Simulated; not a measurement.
Worked example: self-consistent single point of LuTiGe (P4/nmm, 6 atoms in the cell) in the unnamed code

Level of theory: PBEsol, PAW files made with PBE (plane waves; the unnamed code).

The input file:

Unnamed-code input:
```yaml
crystal:
  lattice:
    - [3.984960, 0.000000, 0.000000]
    - [0.000000, 3.984960, 0.000000]
    - [0.000000, 0.000000, 7.518180]
  atoms:
    - { symbol: Lu, position_ang: [0.000000, 1.992480, 2.608282] }
    - { symbol: Lu, position_ang: [1.992480, 0.000000, 4.909898] }
    - { symbol: Ti, position_ang: [1.992480, 1.992480, 0.000000], spin: 1.0 }
    - { symbol: Ti, position_ang: [0.000000, 0.000000, 0.000000], spin: 1.0 }
    - { symbol: Ge, position_ang: [1.992480, 0.000000, 1.892777] }
    - { symbol: Ge, position_ang: [0.000000, 1.992480, 5.625403] }
kpoints:
  mp_grid: { grid: [6, 6, 3] }
hamiltonian:
  xc: pbesol
  pseudopotentials: { paw: { folder: ./paw }, kind: paw }
magnetization:
  spin_polarized: true
scf:
  occupations: { method: methfessel_paxton, width: 0.0073 Ry }
output:
  forces: true
  eigenvalues: true
  stress: true
```

The program printed (abridged):

```
WARN basis.ecutwfc = 420 eV, the default
WARN dft: RAYON_NUM_THREADS=1 ignored (pool sized by the plan → 1); use --threads N
Pseudopotentials: kind: paw
Pseudopotential: Lu, paw, valence charge 25
Pseudopotential: Ti, paw, valence charge 12
Pseudopotential: Ge, paw, valence charge 14
Crystal: 6 atoms, lattice volume = 119.388 Å³
Basis set: ecut = 420 eV, 2361 PW (Γ), exchange–correlation on 54×54×108 points (8 copies of the dense FFT grid, shifted against one another)
Bands: 63, of which v1, the nominal top of the filled ones, is band 51 counted from 1 (50 counted from 0)
Symmetry: 16 space group operations
Space group: P4/nmm (ITA 129), of the structure as read, at distance tolerance 4.9e-5 Å
Magnetic group: BNS 129.411 (UNI 1071), of the structure as read, at distance tolerance 4.9e-5 Å
k-points: 20 of 108
PAW frozen core: Lu, regenerated for the run's functional, and the local potential with it
PAW frozen core: Ti, regenerated for the run's functional, and the local potential with it
PAW frozen core: Ge, regenerated for the run's functional, and the local potential with it
Initial density: superposition of atomic densities (chi_scale 0.1, normalization cell, long waves kept (reshape's long-wave potential 0.01 eV rms))
Starting moments: Σ|m| = 2 μB on 2 of 6 sites
Initial wavefunctions: pseudopotential atomic-orbital guess
Eigensolver: davidson
Functional: x = pbesol(κ = 0.804, μ = 0.12345679012345678), c = pbesol(β = 0.046)
SCF iter   1: F=—  HF=-42684.187883 eV  |F-HF|=—  |Δ(HF+E_count)|=         —  Δρ=3.44e-2 (↑3.44e-2 ↓3.07e-2)  dr2=5.25e0  dr2_m=7.00e-1  M=0.270 μB ∫|m|=0.396 μB  β_m=0.30  ethr=3.10e-3  ⟨swp⟩=7.0  Hψ=10378  notcnv=0  defer=2
Mixer restart at iter 1: flushing history
all-band conjugate gradients solve this SCF's bands
preconditioner: auto → Kerker (q_TF=auto, 2.658 Å⁻¹)
spin=Collinear: Kerker preconditioning applied to the charge; magnetization (m = ρ↑ − ρ↓) channel mixes plain (no charge-response kernel on spin).
SCF iter   2: F=—  HF=-42683.907580 eV  |F-HF|=—  |Δ(HF+E_count)|=   2.80e-1  Δρ=2.44e-2 (↑2.39e-2 ↓2.44e-2)  dr2=4.55e0  dr2_m=3.76e-1  M=0.210 μB ∫|m|=0.334 μB  β_m=0.65  ethr=3.10e-3  ⟨swp⟩=2.8  Hψ=3401  notcnv=0  defer=160
   [... lines left out ...]
SCF iter  29: F=-42683.391405 eV  HF=-42683.391405 eV  |F-HF|=1.93e-7  |Δ(HF+E_count)|=   1.95e-6  S|Δr|=    0.00e0  Δρ=1.05e-5 (↑1.05e-5 ↓5.91e-6)  dr2=3.73e-7  dr2_m=5.27e-8  M=0.119 μB ∫|m|=0.333 μB  β_m=0.66  ethr=4.14e-10  ⟨swp⟩=3.0  Hψ=5115  [...]
SCF iter  30: F=-42683.391406 eV  HF=-42683.391406 eV  |F-HF|=5.78e-8  |Δ(HF+E_count)|=   7.78e-7  S|Δr|=    0.00e0  Δρ=4.25e-6 (↑4.25e-6 ↓3.99e-6)  dr2=6.24e-8  dr2_m=6.77e-9  M=0.119 μB ∫|m|=0.337 μB  β_m=0.63  ethr=9.80e-11  ⟨swp⟩=14.3  Hψ=19638  notcnv=0
SCF iter  31: F=-42683.391406 eV  HF=-42683.391406 eV  |F-HF|=1.06e-8  |Δ(HF+E_count)|=   9.04e-8  S|Δr|=    0.00e0  Δρ=1.16e-6 (↑1.16e-6 ↓8.70e-7)  dr2=4.28e-9  dr2_m=3.41e-10  M=0.118 μB ∫|m|=0.339 μB  β_m=0.71  ethr=6.12e-11  ⟨swp⟩=6.2  Hψ=11748  notcnv=0
SCF iter  32: F=-42683.391406 eV  HF=-42683.391406 eV  |F-HF|=1.56e-9  |Δ(HF+E_count)|=   1.15e-9  S|Δr|=    0.00e0  Δρ=5.80e-7 (↑3.85e-7 ↓5.80e-7)  dr2=1.68e-9  dr2_m=4.85e-11  M=0.118 μB ∫|m|=0.339 μB  ethr=4.19e-12  ⟨swp⟩=5.3  Hψ=9406  notcnv=0
SCF 1 converged in 32 iterations: F = -42683.391406 eV  dr2 = 1.68e-9
WARN: the net moment that the starting moments add up to was not kept …
Stability not checked (fill_not_monotonic)
SCF converged after 32 iterations
Magnetization: 0.1179 μB (51.0590 up, 50.9410 down)
Absolute magnetization: 0.3411 μB (∫|ρ↑−ρ↓|, with the PAW one-centre terms)
Spin contamination: 0.0479 ħ² per cell (⟨S²⟩ above its minimum at these occupations)
Per-site moments (μB) at R_I (Å): [(-0.02028248177065321, 1.1992262903406867), (-0.020282481770653116, 1.1992262903406867), (0.08915297707126907, 1.1336308550818086), (0.08915297707126887, 1.1336308550818086), (0.0008784850092247442, [...]
Free energy (F): -42683.391406 eV
Harris-Foulkes:  -42683.391406 eV  (|F-HF|=1.56e-9)
Internal energy: -42683.390285 eV  (E = F + TS)
E sigma→0 (E₀):  -42683.391126 eV
Entropy (-TS):   -0.001121 eV (-0.187 meV/atom)
Fermi energy:    13.735267 eV
   [... lines left out ...]
Step filling:    the computed levels leave a gap of 0.0142 eV = 0.1 smearing widths
   [... lines left out ...]
--- Stress (GPa, compression-positive) ---
       -2.956912       0.000000       0.000000
        0.000000      -2.956912       0.000000
        0.000000       0.000000      -4.080313
  P = ⅓ Tr σ = -3.3314 GPa (-33.314 kbar)
  The stress holds the Pulay correction. Without it, at fixed plane waves, as pw.x and ABINIT print it: P = -3.3786 GPa
--- Band table (eV; the first three rows and the last of 40) ---
  k-point 0 ↑: bands = ["-42.6491", "-42.5297", "-42.1018", "-42.0925", "-19.1524", "-19.1524", "-19.0938", "-18.9748", "-18.7322", "-18.7322", "-12.8063", "-12.8063", "-12.7992", "-12.7308", "-12.7308", "-12.6840", "-9.8187", "-9.8183", "-9.8121", [...]
  k-point 1 ↑: bands = ["-42.6491", "-42.5297", "-42.1021", "-42.0922", "-19.1524", "-19.1524", "-19.0938", "-18.9748", "-18.7322", "-18.7322", "-12.8066", "-12.8066", "-12.7958", "-12.7304", "-12.7304", "-12.6878", "-9.8186", "-9.8184", "-9.8119", [...]
  k-point 2 ↑: bands = ["-42.6410", "-42.5376", "-42.1009", "-42.0928", "-19.1285", "-19.1249", "-19.0855", "-18.9825", "-18.7648", "-18.7610", "-12.8283", "-12.8063", "-12.8017", "-12.7384", "-12.7364", "-12.6815", "-9.8158", "-9.8156", "-9.8114", [...]
  k-point 19 ↓: bands = ["-42.5090", "-42.5090", "-42.1034", "-42.1034", "-19.1307", "-19.1307", "-18.9709", "-18.9709", "-18.6000", "-18.6000", "-12.8981", "-12.8981", "-12.7904", "-12.7904", "-12.7445", "-12.7445", "-9.8174", "-9.8174", "-9.8108", [...]
```

The run converged in 32 iterations.

The starting cell comes from a database of computed structures (which also holds hypothetical and non-ambient phases and stackings), without a prior relaxation at this level. Spin-orbit coupling is off. The moments shrank to a small part of their start, a low-spin state that need not be the lowest. The program warned that a starting moment was not kept. With a pressure of about -3 GPa the cell is away from its equilibrium volume at this level. The unnamed code's pressure includes its estimate of the finite-basis (Pulay) stress.

Cost on one core of a shared machine: roughly 70 s.
